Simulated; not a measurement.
A computed series for FeO: pressure series

The parent structure is FeO in the rock salt structure (space group Fm-3m, No. 225; a = 4.246 Å; ferromagnetic).

Cell and atoms are relaxed at each pressure.

The values are results of an electronic-structure code, PBEsol, PAW, cutoff 420 eV, spin-orbit coupling left out, not measurements.

Notes on the quantities. enthalpy: H = E + PV relative to the base's energy.

```json
[
 {"change": "base", "enthalpy": "–", "density": "6.23 g/cm³", "shortest interatomic distance": "2.123 Å"},
 {"change": "pressure −2 GPa", "enthalpy": "-0.12 eV/atom", "density": "6.17 g/cm³", "shortest interatomic distance": "2.130 Å"},
 {"change": "pressure −1 GPa", "enthalpy": "-0.06 eV/atom", "density": "6.20 g/cm³", "shortest interatomic distance": "2.126 Å"},
 {"change": "pressure 0.3 GPa", "enthalpy": "+0.02 eV/atom", "density": "6.24 g/cm³", "shortest interatomic distance": "2.122 Å"},
 {"change": "pressure 0.7 GPa", "enthalpy": "+0.04 eV/atom", "density": "6.26 g/cm³", "shortest interatomic distance": "2.121 Å"},
 {"change": "pressure 1.5 GPa", "enthalpy": "+0.09 eV/atom", "density": "6.28 g/cm³", "shortest interatomic distance": "2.118 Å"},
 {"change": "pressure 3 GPa", "enthalpy": "+0.18 eV/atom", "density": "6.32 g/cm³", "shortest interatomic distance": "2.113 Å"},
 {"change": "pressure 5 GPa", "enthalpy": "+0.30 eV/atom", "density": "6.38 g/cm³", "shortest interatomic distance": "2.107 Å"},
 {"change": "pressure 7.5 GPa", "enthalpy": "+0.44 eV/atom", "density": "6.45 g/cm³", "shortest interatomic distance": "2.099 Å"},
 {"change": "pressure 10 GPa", "enthalpy": "+0.58 eV/atom", "density": "6.52 g/cm³", "shortest interatomic distance": "2.092 Å"}
]
```

Load acts through the strain it causes; cell and atoms are relaxed under it. Stability against distortions was not tested. No other phases were tried under pressure. No Hubbard U is applied and the magnetic state is the run's own (FeO ferromagnetic); small cells can't hold the antiferromagnetic order that many such compounds have, so gaps and moments can be off. The base started in P-1 and relaxed to Fm-3m at this level. In its common phase, real FeO is an antiferromagnetic insulator at low temperature.
